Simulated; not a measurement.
A periodic model of amorphous silicon oxynitride (Si24O36N8): The frame is taken from the quench, at a set temperature of 300 K (mean kinetic temperature of the stretch 324 K), run with the CHGNet potential and a short-range wall. O and N atoms were pushed apart under 1.9 Å during the dynamics, to hinder bonds among them. The volume is set by the preparation, not predicted. It is a model cell: composition and starting density were chosen by hand, and all elements were melted together. The stretch lasted under a few ps.

```yaml
crystal:
  lattice:
    - [9.34439, 0.00000, 0.00000]
    - [0.00000, 9.34439, 0.00000]
    - [0.00000, 0.00000, 9.34439]
  atoms:
    - { symbol: Si, position: [0.78273, 0.04333, 0.66190] }
    - { symbol: Si, position: [0.20075, 0.68583, 0.93137] }
    - { symbol: Si, position: [0.63619, 0.72839, 0.68903] }
    - { symbol: Si, position: [0.32195, 0.82932, 0.19317] }
    - { symbol: Si, position: [0.14492, 0.50903, 0.45738] }
    - { symbol: Si, position: [0.57087, 0.64232, 0.25777] }
    - { symbol: Si, position: [0.70578, 0.80271, 0.98084] }
    - { symbol: Si, position: [0.36081, 0.40795, 0.23151] }
    - { symbol: Si, position: [0.34834, 0.66440, 0.67481] }
    - { symbol: Si, position: [0.45178, 0.19712, 0.80842] }
    - { symbol: Si, position: [0.13256, 0.15168, 0.86788] }
    - { symbol: Si, position: [0.69661, 0.11668, 0.93636] }
    - { symbol: Si, position: [0.05241, 0.91987, 0.37923] }
    - { symbol: Si, position: [0.70395, 0.38210, 0.14433] }
    - { symbol: Si, position: [0.18132, 0.91343, 0.68639] }
    - { symbol: Si, position: [0.13929, 0.24158, 0.32368] }
    - { symbol: Si, position: [0.60767, 0.46200, 0.66695] }
    - { symbol: Si, position: [0.91468, 0.59591, 0.02926] }
    - { symbol: Si, position: [0.13858, 0.39704, 0.03275] }
    - { symbol: Si, position: [0.88050, 0.66867, 0.34957] }
    - { symbol: Si, position: [0.94136, 0.91339, 0.91227] }
    - { symbol: Si, position: [0.72275, 0.24097, 0.42239] }
    - { symbol: Si, position: [0.43190, 0.09215, 0.31348] }
    - { symbol: Si, position: [0.46788, 0.96912, 0.59616] }
    - { symbol: O, position: [0.45058, 0.13492, 0.64335] }
    - { symbol: O, position: [0.74280, 0.58666, 0.70818] }
    - { symbol: O, position: [0.30693, 0.41826, 0.06112] }
    - { symbol: O, position: [0.43050, 0.72933, 0.28677] }
    - { symbol: O, position: [0.78557, 0.47666, 0.02930] }
    - { symbol: O, position: [0.21720, 0.58999, 0.58928] }
    - { symbol: O, position: [0.05119, 0.29399, 0.90748] }
    - { symbol: O, position: [0.64504, 0.73592, 0.13197] }
    - { symbol: O, position: [0.07013, 0.08934, 0.35141] }
    - { symbol: O, position: [0.14869, 0.08324, 0.71013] }
    - { symbol: O, position: [0.79934, 0.34131, 0.29643] }
    - { symbol: O, position: [0.65530, 0.35372, 0.53724] }
    - { symbol: O, position: [0.10738, 0.33580, 0.47515] }
    - { symbol: O, position: [0.89237, 0.84664, 0.34431] }
    - { symbol: O, position: [0.97775, 0.57419, 0.45193] }
    - { symbol: O, position: [0.07549, 0.32287, 0.18367] }
    - { symbol: O, position: [0.39572, 0.97761, 0.44060] }
    - { symbol: O, position: [0.18075, 0.85174, 0.28788] }
    - { symbol: O, position: [0.25148, 0.51966, 0.31193] }
    - { symbol: O, position: [0.32218, 0.60587, 0.83623] }
    - { symbol: O, position: [0.09818, 0.86561, 0.54421] }
    - { symbol: O, position: [0.70503, 0.63759, 0.37793] }
    - { symbol: O, position: [0.68263, 0.23695, 0.05788] }
    - { symbol: O, position: [0.81730, 0.12199, 0.50907] }
    - { symbol: O, position: [0.28278, 0.77852, 0.03845] }
    - { symbol: O, position: [0.91463, 0.95593, 0.73796] }
    - { symbol: O, position: [0.53137, 0.07879, 0.91228] }
    - { symbol: O, position: [0.59368, 0.14759, 0.34559] }
    - { symbol: O, position: [0.92249, 0.62642, 0.19367] }
    - { symbol: O, position: [0.06828, 0.02089, 0.97120] }
    - { symbol: O, position: [0.30228, 0.20187, 0.88866] }
    - { symbol: O, position: [0.74511, 0.16539, 0.77268] }
    - { symbol: O, position: [0.40666, 0.98543, 0.17605] }
    - { symbol: O, position: [0.59491, 0.78117, 0.85595] }
    - { symbol: O, position: [0.52148, 0.36387, 0.78831] }
    - { symbol: O, position: [0.12535, 0.80775, 0.81894] }
    - { symbol: N, position: [0.54354, 0.46963, 0.20538] }
    - { symbol: N, position: [0.08711, 0.55738, 0.98753] }
    - { symbol: N, position: [0.34969, 0.85105, 0.67242] }
    - { symbol: N, position: [0.64581, 0.91217, 0.62014] }
    - { symbol: N, position: [0.32137, 0.23929, 0.30060] }
    - { symbol: N, position: [0.87170, 0.73995, 0.93832] }
    - { symbol: N, position: [0.51204, 0.61038, 0.61680] }
    - { symbol: N, position: [0.78186, 0.97633, 0.98720] }
```

All values below come from PBE, scalar-relativistic without spin-orbit coupling (plane waves to 420 eV, PAW). Sampling: the zone centre alone; Fermi-Dirac width 0.02 eV; no spin polarisation.

**Question.** What static pressure (without the ions' kinetic part) does the frame have on this sampling and cutoff?

**Answer.** 6.69 GPa

**Question.** Give the forces on the atoms.

**Answer.** 
```tsv
atom	Fx	Fy	Fz
Si1	0.00	-2.77	-1.76
Si2	-0.50	-1.57	-3.49
Si3	0.51	1.16	0.64
Si4	1.26	2.25	2.30
Si5	-1.42	-0.51	-0.35
Si6	3.23	-0.15	0.04
Si7	0.13	1.02	2.59
Si8	1.83	0.12	-1.67
Si9	0.51	-0.36	-0.34
Si10	0.98	0.80	-0.51
Si11	2.01	-1.37	0.41
Si12	-0.81	1.56	0.36
Si13	0.03	-0.88	1.54
Si14	-0.68	-0.74	2.30
Si15	-1.40	-0.49	-0.74
Si16	-0.42	0.79	1.43
Si17	1.17	-0.25	-0.32
Si18	-0.45	-0.49	-0.55
Si19	-0.66	-2.75	0.40
Si20	-2.87	1.01	0.44
Si21	-0.86	-0.37	-1.36
Si22	-0.69	0.71	-0.49
Si23	0.24	-0.27	-0.27
Si24	1.01	-0.97	0.16
O25	-0.11	0.62	1.21
O26	0.19	-1.27	-0.01
O27	0.85	-0.50	0.68
O28	-1.51	0.21	0.59
O29	1.13	0.84	-1.22
O30	-0.01	-0.30	-0.37
O31	0.09	1.64	0.80
O32	0.58	0.96	-1.90
O33	-0.81	-0.67	-0.05
O34	0.28	-0.19	-0.61
O35	-1.02	-0.72	-0.56
O36	-0.16	0.49	0.62
O37	0.70	0.36	-1.01
O38	1.88	0.58	0.94
O39	1.67	0.05	0.55
O40	-0.26	0.24	-1.02
O41	-0.08	0.62	-0.95
O42	-0.45	-0.96	-1.01
O43	-0.48	0.16	1.32
O44	-0.18	0.12	0.09
O45	-1.05	0.77	-1.88
O46	0.31	0.40	-0.16
O47	-0.02	0.11	0.19
O48	0.38	0.34	0.03
O49	1.13	1.05	1.49
O50	-0.59	-0.20	-0.18
O51	-1.23	0.41	-0.99
O52	0.32	0.38	-0.30
O53	1.01	-0.14	0.62
O54	0.31	0.66	0.20
O55	-1.77	-0.06	0.43
O56	-0.10	1.79	1.40
O57	-0.23	-0.09	-0.23
O58	-0.91	-1.04	-1.09
O59	0.08	-0.46	-0.06
O60	-0.95	-0.70	1.14
N61	-1.09	-1.41	0.46
N62	-1.35	1.58	-0.57
N63	0.73	-0.28	0.43
N64	-0.06	-0.70	0.02
N65	1.03	0.27	-0.18
N66	0.79	0.89	-0.50
N67	-1.88	1.00	-0.22
N68	0.68	-2.36	1.11
```
(forces in eV/Å)
